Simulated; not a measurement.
Start of a relaxation of rock-salt TaC (0 0 1) on cuprite (0 0 1) (film strained to the substrate, started from cuts of the bulks and a machine-learned relaxation; slabs O8Cu14 and C12Ta12, which can lie off the formulas), prepared with a machine-learned potential:

```yaml
crystal:
  lattice:
    - [4.29865, 0.00000, 0.03188]
    - [0.00000, 4.29865, -0.03191]
    - [-0.84971, -1.29982, 30.74061]
  atoms:
    - { symbol: O, position: [0.04424, 0.00971, 0.10787] }
    - { symbol: O, position: [0.56352, 0.45675, 0.04045] }
    - { symbol: Cu, position: [0.31535, 0.25163, 0.07820] }
    - { symbol: Cu, position: [0.78750, 0.72375, 0.07820] }
    - { symbol: O, position: [0.06644, 0.05634, 0.24553] }
    - { symbol: O, position: [0.55405, 0.53446, 0.17697] }
    - { symbol: Cu, position: [0.31642, 0.30517, 0.21337] }
    - { symbol: Cu, position: [0.80154, 0.79026, 0.21337] }
    - { symbol: Cu, position: [0.79188, 0.27829, 0.14030] }
    - { symbol: Cu, position: [0.30788, 0.76198, 0.13976] }
    - { symbol: O, position: [0.07080, 0.12087, 0.38340] }
    - { symbol: O, position: [0.57666, 0.58062, 0.31463] }
    - { symbol: Cu, position: [0.32311, 0.34178, 0.34780] }
    - { symbol: Cu, position: [0.83210, 0.85077, 0.34779] }
    - { symbol: Cu, position: [0.82133, 0.31867, 0.28004] }
    - { symbol: Cu, position: [0.32183, 0.81815, 0.27999] }
    - { symbol: O, position: [0.01281, 0.24674, 0.51900] }
    - { symbol: O, position: [0.57986, 0.64670, 0.45299] }
    - { symbol: Cu, position: [0.28477, 0.42873, 0.48202] }
    - { symbol: Cu, position: [0.81229, 0.95634, 0.48202] }
    - { symbol: Cu, position: [0.82762, 0.38191, 0.41894] }
    - { symbol: Cu, position: [0.32176, 0.88791, 0.41920] }
    - { symbol: C, position: [0.02294, 0.30923, 0.66464] }
    - { symbol: C, position: [0.52286, 0.80952, 0.66512] }
    - { symbol: C, position: [0.51465, 0.28109, 0.59011] }
    - { symbol: C, position: [0.01399, 0.78043, 0.59009] }
    - { symbol: C, position: [0.04179, 0.36652, 0.81741] }
    - { symbol: C, position: [0.54194, 0.86649, 0.81747] }
    - { symbol: C, position: [0.53200, 0.33940, 0.74182] }
    - { symbol: C, position: [0.03187, 0.83937, 0.74178] }
    - { symbol: C, position: [0.05933, 0.42466, 0.96913] }
    - { symbol: C, position: [0.55984, 0.92518, 0.96921] }
    - { symbol: C, position: [0.55045, 0.39689, 0.89456] }
    - { symbol: C, position: [0.05044, 0.89668, 0.89406] }
    - { symbol: Ta, position: [0.52281, 0.30919, 0.66434] }
    - { symbol: Ta, position: [0.02278, 0.80918, 0.66426] }
    - { symbol: Ta, position: [0.01346, 0.27806, 0.58304] }
    - { symbol: Ta, position: [0.51455, 0.78155, 0.59223] }
    - { symbol: Ta, position: [0.54193, 0.36699, 0.81874] }
    - { symbol: Ta, position: [0.04200, 0.86666, 0.81785] }
    - { symbol: Ta, position: [0.03183, 0.33889, 0.74051] }
    - { symbol: Ta, position: [0.53181, 0.83927, 0.74140] }
    - { symbol: Ta, position: [0.56060, 0.42751, 0.97646] }
    - { symbol: Ta, position: [0.05959, 0.92383, 0.96693] }
    - { symbol: Ta, position: [0.05052, 0.39707, 0.89488] }
    - { symbol: Ta, position: [0.55046, 0.89702, 0.89502] }
```

Method: PBE (plane waves to 420 eV, PAW). Spin–orbit coupling is left out; the runs are not spin-polarised. Its k-point mesh 6×6×1, Fermi–Dirac width 0.05 eV.

Held fixed: cell quantities a, b, gamma; free forces relaxed under 0.04 eV/Å.

### Question
What does it relax into, and how much energy is released?

### Answer
The energy falls by 0.835 eV, and the end has space group P1.

```yaml
crystal:
  lattice:
    - [4.29820, 0.00044, 0.06941]
    - [0.00044, 4.29821, -0.06910]
    - [-0.58314, -1.56394, 30.97546]
  atoms:
    - { symbol: O, position: [0.05240, 0.00025, 0.10570] }
    - { symbol: O, position: [0.55044, 0.46813, 0.03744] }
    - { symbol: Cu, position: [0.31085, 0.24408, 0.07390] }
    - { symbol: Cu, position: [0.79220, 0.72647, 0.07389] }
    - { symbol: O, position: [0.05406, 0.06844, 0.24510] }
    - { symbol: O, position: [0.55387, 0.53396, 0.17564] }
    - { symbol: Cu, position: [0.30424, 0.30116, 0.21041] }
    - { symbol: Cu, position: [0.80389, 0.80108, 0.21041] }
    - { symbol: Cu, position: [0.80318, 0.26739, 0.14071] }
    - { symbol: Cu, position: [0.30311, 0.76682, 0.14070] }
    - { symbol: O, position: [0.04952, 0.14249, 0.38406] }
    - { symbol: O, position: [0.55528, 0.60207, 0.31461] }
    - { symbol: Cu, position: [0.30247, 0.37206, 0.34931] }
    - { symbol: Cu, position: [0.80275, 0.87217, 0.34929] }
    - { symbol: Cu, position: [0.80474, 0.33519, 0.27987] }
    - { symbol: Cu, position: [0.30473, 0.83514, 0.27983] }
    - { symbol: O, position: [0.04141, 0.21970, 0.52225] }
    - { symbol: O, position: [0.55045, 0.67651, 0.45401] }
    - { symbol: Cu, position: [0.28671, 0.43808, 0.48581] }
    - { symbol: Cu, position: [0.80537, 0.95560, 0.48581] }
    - { symbol: Cu, position: [0.79974, 0.40943, 0.41893] }
    - { symbol: Cu, position: [0.29977, 0.90993, 0.41906] }
    - { symbol: C, position: [0.04319, 0.29104, 0.66826] }
    - { symbol: C, position: [0.54320, 0.79119, 0.66857] }
    - { symbol: C, position: [0.54196, 0.25599, 0.59547] }
    - { symbol: C, position: [0.04189, 0.75563, 0.59490] }
    - { symbol: C, position: [0.04595, 0.36231, 0.81643] }
    - { symbol: C, position: [0.54588, 0.86164, 0.81511] }
    - { symbol: C, position: [0.54454, 0.32712, 0.74326] }
    - { symbol: C, position: [0.04460, 0.82778, 0.74457] }
    - { symbol: C, position: [0.04882, 0.43325, 0.96420] }
    - { symbol: C, position: [0.54884, 0.93355, 0.96480] }
    - { symbol: C, position: [0.54736, 0.39834, 0.89142] }
    - { symbol: C, position: [0.04736, 0.89818, 0.89111] }
    - { symbol: Ta, position: [0.54324, 0.29202, 0.67029] }
    - { symbol: Ta, position: [0.04323, 0.79221, 0.67072] }
    - { symbol: Ta, position: [0.04170, 0.25048, 0.58406] }
    - { symbol: Ta, position: [0.54198, 0.75867, 0.60102] }
    - { symbol: Ta, position: [0.54595, 0.36251, 0.81692] }
    - { symbol: Ta, position: [0.04597, 0.86328, 0.81847] }
    - { symbol: Ta, position: [0.04454, 0.32691, 0.74277] }
    - { symbol: Ta, position: [0.54453, 0.82614, 0.74121] }
    - { symbol: Ta, position: [0.54903, 0.43874, 0.97563] }
    - { symbol: Ta, position: [0.04871, 0.93059, 0.95864] }
    - { symbol: Ta, position: [0.04731, 0.39735, 0.88939] }
    - { symbol: Ta, position: [0.54733, 0.89715, 0.88897] }
```
